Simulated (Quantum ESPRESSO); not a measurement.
Output of a Quantum ESPRESSO run (abridged):

```
     G-vector sticks info
     --------------------
     sticks:   dense  smooth     PW     G-vecs:    dense   smooth      PW
     Sum        1137     917    249               112885    80665   11791

     bravais-lattice index     =            0
     lattice parameter (alat)  =       8.4597  a.u.
     unit-cell volume          =    2364.2009 (a.u.)^3
     number of atoms/cell      =           18
     number of atomic types    =            2
     number of electrons       =        72.00
     number of Kohn-Sham states=           43
     kinetic-energy cutoff     =      40.0000  Ry
     charge density cutoff     =     200.0000  Ry
     scf convergence threshold =      1.0E-10
     mixing beta               =       0.3000
     number of iterations used =            8  local-TF  mixing
     Exchange-correlation=  SLA  PW   PBX  PBC
                           (   1   4   3   4   0   0   0)

     crystal axes: (cart. coord. in units of alat)
               a(1) = (   1.000000   0.000000   0.000000 )
               a(2) = (   0.000000   1.000000   0.000000 )
               a(3) = (   0.000000   0.000000   3.904961 )

     reciprocal axes: (cart. coord. in units 2 pi/alat)
               b(1) = (  1.000000  0.000000  0.000000 )
               b(2) = (  0.000000  1.000000  0.000000 )
               b(3) = (  0.000000  0.000000  0.256085 )

     ./mg_pbe_v1.4.uspp.F.UPF
     Pseudo is Ultrasoft, Zval = 10.0
     Using radial grid of  821 points,  7 beta functions with:
     Q(r) pseudized with  8 coefficients,  rinner =    1.200   1.200   1.200
                                                       1.200   1.200

     ./h_pbe_v1.4.uspp.F.UPF
     Pseudo is Ultrasoft, Zval =  1.0
     Using radial grid of  615 points,  2 beta functions with:
     Q(r) pseudized with  8 coefficients,  rinner =    0.700

     atomic species   valence    mass     pseudopotential
     Mg               10.00    24.30500     Mg( 1.00)
   [... lines left out ...]
        14        H      tau(  14) = (   0.1914590   0.7981340   1.7870000  )
        15        H      tau(  15) = (   0.7013610   0.7027420   2.7874510  )
        16        H      tau(  16) = (   0.3133900   0.3109190   2.7991620  )
        17        H      tau(  17) = (   0.8097650   0.2074870   2.4530497  )
        18        H      tau(  18) = (   0.1971020   0.7982350   2.4476413  )

     number of k points=     5  Gaussian smearing, width (Ry)=  0.0147
                       cart. coord. in units 2pi/alat
        k(    1) = (   0.0000000   0.0000000   0.0000000), wk =   0.2222222
        k(    2) = (   0.0000000   0.3333333   0.0000000), wk =   0.4444444
        k(    3) = (   0.3333333   0.3333333   0.0000000), wk =   0.4444444
        k(    4) = (   0.3333333   0.0000000   0.0000000), wk =   0.4444444
        k(    5) = (  -0.3333333   0.3333333   0.0000000), wk =   0.4444444

     Dense  grid:   112885 G-vectors     FFT dimensions: (  40,  40, 150)

     Smooth grid:    80665 G-vectors     FFT dimensions: (  36,  36, 135)

     Initial potential from superposition of free atoms

     starting charge      70.1985, renormalised to      72.0000

     negative rho (up, down):  2.513E-04 0.000E+00
     Self-consistent Calculation

     iteration #  1     ecut=    40.00 Ry     beta= 0.30
     Davidson diagonalization with overlap
     ethr =  1.00E-02,  avg # of iterations =  7.2

     negative rho (up, down):  4.972E-05 0.000E+00

     total energy              =    -766.54682332 Ry
     estimated scf accuracy    <       1.92270760 Ry

     iteration #  2     ecut=    40.00 Ry     beta= 0.30
     Davidson diagonalization with overlap
     ethr =  2.67E-03,  avg # of iterations =  1.0

     negative rho (up, down):  7.085E-08 0.000E+00

     total energy              =    -765.87280050 Ry
     estimated scf accuracy    <       1.20284649 Ry

     iteration #  3     ecut=    40.00 Ry     beta= 0.30
     Davidson diagonalization with overlap
     ethr =  1.67E-03,  avg # of iterations =  2.6

     total energy              =    -766.00703960 Ry
     estimated scf accuracy    <       0.10075152 Ry

   [... 17 blocks of this kind left out ...]

     iteration # 21     ecut=    40.00 Ry     beta= 0.30
     Davidson diagonalization with overlap
     ethr =  6.06E-13,  avg # of iterations =  3.0

     negative rho (up, down):  4.616E-05 0.000E+00

     total energy              =    -766.00038302 Ry
     estimated scf accuracy    <          1.7E-10 Ry

     iteration # 22     ecut=    40.00 Ry     beta= 0.30
     Davidson diagonalization with overlap
     ethr =  2.43E-13,  avg # of iterations =  2.0

     negative rho (up, down):  4.603E-05 0.000E+00
     End of self-consistent calculation

          k = 0.0000 0.0000 0.0000 ( 10083 PWs)   bands (ev):

   -75.9378 -75.8075 -74.9177 -74.9000 -74.6931 -74.6613 -42.7468 -42.7403
   -42.6195 -42.6140 -42.6080 -42.4909 -41.7021 -41.6856 -41.6830 -41.6792
   -41.6688 -41.6601 -41.4769 -41.4605 -41.4597 -41.4449 -41.4296 -41.4247
    -7.4302  -6.4901  -5.0420  -3.3917  -2.5534  -2.4391  -2.1093  -1.9317
    -1.7847  -1.5530  -1.2142  -1.1739   1.6543   1.9316   3.4263   3.7657
     4.0612   4.4772   4.6388

          k = 0.0000 0.3333 0.0000 ( 10117 PWs)   bands (ev):

   -75.9378 -75.8075 -74.9177 -74.9000 -74.6931 -74.6613 -42.7468 -42.7403
   -42.6195 -42.6141 -42.6080 -42.4910 -41.7020 -41.6852 -41.6829 -41.6799
   -41.6688 -41.6600 -41.4769 -41.4606 -41.4596 -41.4452 -41.4295 -41.4248
    -6.6973  -5.7875  -4.6481  -4.4124  -3.7822  -3.0775  -2.2963  -2.0137
    -1.7162  -1.6268  -1.5090  -1.2442   2.2446   2.5035   3.7389   3.9297
     4.2750   4.4097   4.5552

   [... 3 blocks of this kind left out ...]

     the Fermi energy is     0.0313 ev

!    total energy              =    -766.00038302 Ry
     estimated scf accuracy    <          2.0E-11 Ry
     smearing contrib. (-TS)   =      -0.00000000 Ry
     internal energy E=F+TS    =    -766.00038302 Ry

     The total energy is F=E-TS. E is the sum of the following terms:
     one-electron contribution =   -1851.44823610 Ry
     hartree contribution      =     905.62798127 Ry
     xc contribution           =    -109.93974615 Ry
     ewald contribution        =     289.75961797 Ry

     convergence has been achieved in  22 iterations

     Forces acting on atoms (cartesian axes, Ry/au):

     atom    1 type  1   force =    -0.00563567   -0.00842713    0.03123413
     atom    2 type  1   force =     0.00879240   -0.00599068   -0.00553097
     atom    3 type  1   force =    -0.00807788   -0.00294841    0.01257692
     atom    4 type  1   force =     0.00992203   -0.01065886    0.00891354
     atom    5 type  1   force =    -0.00759867    0.00798912    0.01027528
     atom    6 type  1   force =     0.00409275    0.00227599   -0.06106702
     atom    7 type  2   force =     0.00522336    0.00530639    0.00495145
     atom    8 type  2   force =     0.01095295    0.00419973   -0.00009210
     atom    9 type  2   force =    -0.02371463    0.02292584   -0.01751377
     atom   10 type  2   force =     0.01789136   -0.01689585   -0.01341923
     atom   11 type  2   force =     0.00024463    0.00203524   -0.00705574
     atom   12 type  2   force =     0.00286101    0.00082448   -0.00793808
     atom   13 type  2   force =    -0.01143114    0.00443449   -0.01025778
     atom   14 type  2   force =    -0.00188582    0.00298047   -0.00496609
     atom   15 type  2   force =     0.01775325    0.01824216    0.02249307
     atom   16 type  2   force =    -0.02292402   -0.02358006    0.02028835
     atom   17 type  2   force =     0.00552500   -0.00728504    0.00874703
     atom   18 type  2   force =    -0.00199092    0.00457214    0.00836102

     Total force =     0.106969     Total SCF correction =     0.000012

          total   stress  (Ry/bohr**3)                   (kbar)     P=       -6.34
  -0.00005991   0.00000442  -0.00000218           -8.81        0.65       -0.32
   0.00000442  -0.00005986  -0.00000670            0.65       -8.81       -0.99
  -0.00000218  -0.00000670  -0.00000952           -0.32       -0.99       -1.40

   JOB DONE.
```

Q: What input produced this log?

A: Other spellings and defaults could give the same log, and not every line can be read from it. The input that was run (DFT, PBE, plane waves, GBRV 1.5 ultrasoft (PBE) pseudopotentials):

```fortran
&control
    calculation = 'scf'
    prefix = 'scf'
    outdir = './out'
    pseudo_dir = './'
    tprnfor = .true.
    tstress = .true.
/
&system
    ibrav = 0
    nat = 18
    ntyp = 2
    ecutwfc = 40
    ecutrho = 200
    occupations = 'smearing'
    smearing = 'gaussian'
    degauss = 0.0147
/
&electrons
    conv_thr = 1.0d-10
    mixing_beta = 0.3
    mixing_mode = 'local-TF'
/
ATOMIC_SPECIES
Mg    24.3050  mg_pbe_v1.4.uspp.F.UPF
H      1.0080  h_pbe_v1.4.uspp.F.UPF
ATOMIC_POSITIONS angstrom
Mg    2.2408967133    2.2611089686    5.0157520773
Mg   -0.0531651704    0.0042528555    6.4648119969
Mg    2.2546535817    2.2398670746    7.9738327755
Mg   -0.0339870305    0.0429269804    9.4899334806
Mg    2.2719962787    2.2149901083   10.9888325865
Mg    0.0330424489   -0.0061688788   12.5534264178
H     3.0843274927    3.0874253622    6.4601619711
H     1.2766937910    1.3597587740    6.4787795556
H     3.5799642261    0.8355294216    4.9690420437
H     0.8423071303    3.5699588239    4.9330655283
H     3.1211751281    3.1065273985    9.5123445072
H     1.3785922088    1.3447170956    9.5220116661
H     3.6714140494    0.9011308369    8.0211896172
H     0.8571025907    3.5729984965    7.9998449499
H     3.1397757751    3.1459580840   12.4785540099
H     1.4029498791    1.3918879781   12.5309804286
H     3.6250668779    0.9288549780   10.9815428844
H     0.8823645524    3.5734506422   10.9573312839
K_POINTS automatic
3 3 1  0 0 0
CELL_PARAMETERS angstrom
   4.4766900000     0.0000000000     0.0000000000
   0.0000000000     4.4766900000     0.0000000000
   0.0000000000     0.0000000000    17.4813000000
```

The starting cell comes from a database of computed structures (which also holds hypothetical and non-ambient phases and stackings), without a prior relaxation at this level. The slab is cut from that crystal, and its faces are unrelaxed. Its atoms were displaced at random. Forces in this geometry exceed 1 eV/Å.
